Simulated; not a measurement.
S on the 1x1 (0001) surface of hexagonal WC (cut with top plane W), one in a 2x1 cell, energies for each (14.8 Å²). Energies are against ⅛ S8(g), without zero-point or thermal terms; each row is named by its start.

The numbers are results of PBE (plane waves to 420 eV, PAW), not measurements.

Set-up: 15 atoms, 8.4 Å thick at the start under the adsorbate (thin: gaps and levels are the slab's own); mesh 6x12x1; 0.1 eV smearing; dipole correction on; 6 atoms held, the rest relaxed; each run with such symmetry as its start has; spin where the adsorbate may keep a moment, no spin-orbit, no U, no dispersion correction.

A negative adsorption energy means that the adsorbate is more stable on the surface than in its reference. Heights count from the host atoms within 0.3 Å of the top one.

```json
[
 {"starting site": "top W", "E_ads (eV)": "-2.39", "height (Å)": "1.75", "nearest host atom (Å)": "W 2.41", "bonded to": "3 W", "Δ work function (eV)": "0.29", "lateral drift (Å)": "1.6", "moment (μB)": "0.0"},
 {"starting site": "over C at depth 1.4 Å", "E_ads (eV)": "-3.09", "height (Å)": "1.70", "nearest host atom (Å)": "W 2.40", "bonded to": "3 W", "Δ work function (eV)": "0.25", "lateral drift (Å)": "0.0", "moment (μB)": "–"},
 {"starting site": "hollow W-W-W", "E_ads (eV)": "-2.39", "height (Å)": "1.75", "nearest host atom (Å)": "W 2.41", "bonded to": "3 W", "Δ work function (eV)": "0.29", "lateral drift (Å)": "0.1", "moment (μB)": "–"},
 {"starting site": "bridge W-W (span 2.9 Å)", "E_ads (eV)": "-3.09", "height (Å)": "1.70", "nearest host atom (Å)": "W 2.40", "bonded to": "3 W", "Δ work function (eV)": "0.24", "lateral drift (Å)": "0.8", "moment (μB)": "–"}
]
```
